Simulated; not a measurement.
# Energy of Bi2S3 (space group No. 164) less that of Bi2S3 (space group No. 62), by level of theory

No measured value is used here. The No. 164 phase is a hypothetical crystal, built on the La2O3 structure type.

| level (code) | value (meV/atom) |
|---|---|
| PBE | 4 |
| PBEsol | [?] |
| PBE-D3(BJ) | 34 |

**Question.** Some entries are withheld; supply them.

**Answer.** 
- PBEsol, value (meV/atom): 27

Density-functional levels without +SOC have no spin–orbit coupling. Each level is taken at its own relaxed cell. The program's density-functional and Hartree–Fock values are scalar-relativistic unless marked +SOC, with PAW data made under PBE.
